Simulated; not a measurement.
## Defect calculation: O vacancy (broken-bond start) in beta Ga2O3

These are PBE, PAW (plane waves to 420 eV) values and carry that method's errors. Cell: 120 sites, 1×3×2 repeats of a cell of 20 atoms; final energies on a 2×2×2 shifted mesh. Sites at the start: the O(3) site; a neighbour pushed 0.95 Å away from the vacancy. Charged cells carry a point-charge image correction with potential alignment at far atoms. Dielectric constants: PBE linear response of the host. Host gap at this level: 2.01 eV. A cell of this size leaves errors of a few tenths of an eV. Levels are measured in PBE's own, too narrow, gap. Spin–orbit coupling is left out. Each state is the lowest found from its start.

Formation energies E_f are given with the Fermi level at the valence-band maximum. Chemical conditions: Ga-rich (Δμ(O) = -3.04 eV; only phases computed here count, gases as isolated molecules at 0 K); O-rich (Δμ(O) = 0.00 eV; only phases computed here count, gases as isolated molecules at 0 K). Reference phases: O: O2 molecule in a box.

Charges with a result: +2, +1, 0. Others weren't obtained, and one of them could lie lower, also by skipping a charge.

```tsv
charge	moment (μB)	point group	largest move off a lattice site (Å)	image correction with alignment (eV)	E_f, Ga-rich (eV)	E_f, O-rich (eV)
+2	not spin-polarised	Cs	1.00	0.36	-2.39	0.65
+1*	quenched	Cs	0.98	–	–	–
0*	not spin-polarised	Cs	0.92	–	–	–
```

* At this level the carrier isn't localised at the defect: at charge +1 electrons occupy the conduction band; at charge 0 electrons occupy the conduction band. This holds for the broken-bond geometry, in which a neighbour stays about 1 Å off its site, and gives no level here. It doesn't make the O vacancy a shallow donor: with its neighbours near their sites, the neutral vacancy in beta Ga2O3 is known as a deep donor that holds its electrons in a localised state.

Point groups are those of the whole cell at tolerances of 0.03 and 0.1 Å ("near" where only the looser one holds); none is given for unsettled states.

Starting moments that weren't kept: charge +1 began with 1 μB and ended with 0.0.

At charge +2, no other site or start that was run ended lower by more than 0.1 eV. The states at charges +1 and 0 may be metastable.

Flagged in the runs: a host whose relaxation on this sampling wasn't shown to rest.
